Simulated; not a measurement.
**Lu: pressure series**

Take Lu in the hcp (Mg type) structure (space group P6_3/mmc, No. 194) as the base.

```yaml
crystal:
  lattice:
    - [3.50707, 0.00000, 0.00000]
    - [-1.75353, 3.03721, 0.00000]
    - [0.00000, 0.00000, 5.46215]
  atoms:
    - { symbol: Lu, position: [0.33333, 0.66667, 0.75000] }
    - { symbol: Lu, position: [0.66667, 0.33333, 0.25000] }
```

Cell and atoms are relaxed at each pressure.

All numbers come from DFT with PBE, PAW potentials and a 420 eV plane-wave cutoff, without spin-orbit coupling, earlier PAW set.

```json
[
 {"pressure (GPa)": "-2", "volume per atom (Å³/atom)": "30.473"},
 {"pressure (GPa)": "-1", "volume per atom (Å³/atom)": "29.745"},
 {"pressure (GPa)": "0", "volume per atom (Å³/atom)": "29.091"},
 {"pressure (GPa)": "0.7", "volume per atom (Å³/atom)": "28.671"},
 {"pressure (GPa)": "1.5", "volume per atom (Å³/atom)": "28.224"},
 {"pressure (GPa)": "3", "volume per atom (Å³/atom)": "?"},
 {"pressure (GPa)": "5", "volume per atom (Å³/atom)": "26.556"},
 {"pressure (GPa)": "7.5", "volume per atom (Å³/atom)": "25.582"},
 {"pressure (GPa)": "10", "volume per atom (Å³/atom)": "24.732"}
]
```

### Question
Fit the third-order Birch–Murnaghan form P(V) = (3B₀/2)[(V₀/V)^(7/3) − (V₀/V)^(5/3)]·[1 + (3/4)(B₀′ − 4)((V₀/V)^(2/3) − 1)] (squares taken in P) to the rows shown and predict the withheld row.

### Answer
Least squares on the printed values gives V₀ = 29.095 Å³/atom, B₀ = 46.9 GPa, B₀′ = 3.4; this predicts 27.456 Å³/atom, and the run gives 27.455 Å³/atom, in agreement.

Load acts through the strain it causes; cell and atoms are relaxed under it. Stability against distortions was not tested. No other phases were tried under pressure.
